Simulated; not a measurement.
**Migration barriers: interstitial Li in wurtzite CdSe, charge state +1**

Defect: interstitial Li in wurtzite CdSe, charge state +1. Level of theory: PBE, PAW (plane waves to 420 eV).

Cell of 72 host sites held at the relaxed PBE lattice; one k-point at (0.125, 0.250, 0.250); Fermi-Dirac width 0.01 eV, spin-restricted; finite-size errors left in. Static, classical nuclei. The charge state is imposed; whether it is stable for some Fermi level was not computed. Sites that were not tried may lie lower.

Barriers: single points on a 2×2×2 k-point mesh shifted by half a step along c at the bands' geometries.

```tsv
Route	Start site over the lowest site run (eV)	Hop (Å)	Forward barrier (eV)	Backward barrier (eV)	Neighbours at the start	Neighbours at the saddle	Saddle order	Forward, on the band's own sampling (eV)
several atoms move together, Li the farthest	0.00	2.55	0.22	0.06	Cd at 3.17, 2 Cd at 3.20, Cd at 3.21, Cd at 3.23, Cd at 3.27; Se at 2.59, Se at 2.60, Se at 2.63 Å	Cd at 2.69, Cd at 2.87, Cd at 2.88; Se at 2.45, Se at 2.50, Se at 2.51 Å	not checked, on a symmetry element	0.22
one Li atom jumps by itself	0.00	3.57	0.22	0.22	Cd at 3.17, 2 Cd at 3.20, Cd at 3.21, Cd at 3.23, Cd at 3.27; Se at 2.59, Se at 2.60, Se at 2.63 Å	2 Cd at 2.80, Cd at 2.80; 2 Se at 2.57, Se at 2.59 Å	not checked, on a symmetry element	0.23
```

Paths come from nudged elastic bands with a climbing image.  A band can be held on a symmetry element, so unchecked saddle points there may be too high.
